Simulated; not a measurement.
TiC (rock salt; ideal stoichiometry), cell Ti32C32, with the crystal as the starting point [in the run: it stayed crystalline; mean temperature 2202 K (target 2120 K); density 4.59 g/cm³, volume +7 % from the start crystal's; mean pressure 0.4 GPa against a target of 0; under uneven stress (diagonal components 1.1 GPa apart)], 2120 K. 24 frames were taken from MD with PBE and computed both with PBE and with the machine-learned potential CHGNet 0.3.0 (ASE).

```yaml
plane_wave_cutoff: 420 eV
k-points: one point, (1/4, 1/4, 1/4)
Fermi-Dirac width: 0.183 eV
spin: not polarised; no spin-orbit coupling
```

Preparation at the same level, by Langevin dynamics: warm 0.04 ps from 4240 K down to 2120 K; settle 0.99 ps at 2120 K, volume free; hold 0.14 ps at 2120 K. The single k-point off the zone centre breaks the cell's symmetry and adds a spurious shear stress. The cell wasn't fully relaxed to the target pressure: the run's mean is 0.4 GPa. A crystal that survives a few picoseconds in a small periodic cell needn't be the stable phase at this temperature. On the run's last frame a denser k-mesh moved the forces by 0.112 eV/Å rms, the static pressure by -0.21 GPa and the free energy by -8 meV/atom, which is about how far such values are converged. Warnings of the run: stress scf threshold loose, symmetry auto disabled.

### Question
Is the potential accurate for this state? Give its errors.

### Answer

```
Property                                                 Value
--------------------------------------  ----------------------
rms force component in DFT                           1.67 eV/Å
rms force difference, CHGNet less DFT               0.377 eV/Å
relative force difference                                 23 %
slope of CHGNet against DFT forces                        0.92
rms difference of relative energies               6.8 meV/atom
spread of DFT energies over the frames           21.8 meV/atom
static pressure, CHGNet less DFT                     -0.01 GPa
force difference by element             C 0.306, Ti 0.436 eV/Å
```
Forces are off by 23 % of their rms size. The potential was trained on another code's PBE and PBE+U relaxation paths of database crystals (MPtrj), so part of the difference is that of settings: a denser k-mesh moves the DFT forces of one frame by 0.112 eV/Å rms and its pressure by -0.21 GPa.
